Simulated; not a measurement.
Take VO₂ in the rutile structure (space group P4_2/mnm, No. 136; a = 4.5836 Å, c = 2.8386 Å; ferromagnetic) as the base. Axes: x, y, z lie along a, b, c of the conventional cell.

(Cell as relaxed with PBE.)

Levels (PAW): PBE (420 eV, spin-orbit coupling left out); r2SCAN (500 eV, without spin-orbit coupling).

Each level relaxes its own structure.

| base | PBE | r2SCAN |
|---|---|---|
| volume per atom | 9.94 Å³ | 9.72 Å³ |
| lattice parameter a | 4.584 Å | 4.540 Å |
| band gap | zero | zero |
| largest site moment | 0.83 μB | 0.89 μB |

One thing is altered: tensile biaxial strain of 4.64 % in the plane normal to [001], as in epitaxy on a mismatched substrate; the out-of-plane cell vector and the atoms relax.

| quantity | PBE | r2SCAN |
|---|---|---|
| magnetic state | ferromagnetic | ferromagnetic |
| largest site moment | 0.83 μB | 0.91 μB |
| pressure (mean of the normal stresses, compression positive) | -9.8 GPa | -11.0 GPa |

PBE's largest site moment lies 0.08 μB below r2SCAN's; PBE's pressure lies 1.2 GPa above r2SCAN's; the two agree on the magnetic state. Neither level is exact; r2SCAN is the comparison here, not a measurement.

The magnetic state is the one reached from the starting moments; the real material's order can differ, and small cells can't hold many antiferromagnetic ones. Without a gap, meshes like the base's 10×10×16 leave anisotropic stresses uncertain by several tenths of a GPa, and small strain energies with them. Whether these cells are dynamically stable was not tested. No Hubbard U is applied, and correlation can decide whether such a compound is a metal.
